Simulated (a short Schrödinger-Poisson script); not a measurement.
Structure: symmetric double-gate stack, SiO2 on p-type Si(111), at 300 K.

| layer | material | thickness (nm) | Na (cm⁻³) |
|---|---|---|---|
| 1 | SiO2 | 3.1 | - |
| 2 | Si | 2 | 8e17 |
| 3 | SiO2 | 3.1 | - |

Constants are typed, rounded textbook-type inputs, not results; the design itself was drawn at random and stands for no fabricated device. SiO2: permittivity 3.9, conduction-band edge (eV) 3.15, gap (eV) 9, electron mass (mₑ) 0.5. Si: permittivity 11.7, conduction-band edge (eV) 0, gap (eV) 1.124, Nv at 300 K (cm⁻³) 3.1e19.

Channel valleys (confinement mass, in-plane density-of-states mass, number): Δ6 0.258, 0.358, 6. At the gates, both at one voltage, the conduction-band edge of layer 1 lies 3.38 eV − eVg above the Fermi level of the channel. Gaps are held at their typed values at every temperature. Mesh 0.03 nm at interfaces.

Solved with a short Schrödinger-Poisson script written for these runs: 1D Poisson equation in equilibrium, electrons quantum, Hartree (BenDaniel-Duke, 12 states a valley, the channel's in-plane mass for all, wave functions free to enter the dielectric), parabolic valleys, classical holes, full ionisation, no traps, pinning or gate leakage.

The same stack at other levels of the model or other numerical settings:

```tsv
run	sheet density of all electrons at Vg = 1.7 V (cm⁻²)	sheet density of all electrons at Vg = 0.5 V (cm⁻²)	capacitance of both gates at Vg = 1.7 V (μF/cm²)	rough cost against the base
base	1.64e13	1.48e12	2.07	about 1
electrons treated as classical, Boltzmann	1.94e13	3.61e12	2.15	0.08
electrons treated as classical, Fermi-Dirac	1.88e13	3.54e12	2.08	0.2
mesh six times as coarse	1.63e13	1.36e12	2.06	0.4
one subband a valley	1.64e13	1.48e12	2.07	0.5
```

The classical rows ignore confinement, and Boltzmann statistics overrate the density once the band edge passes the Fermi level.
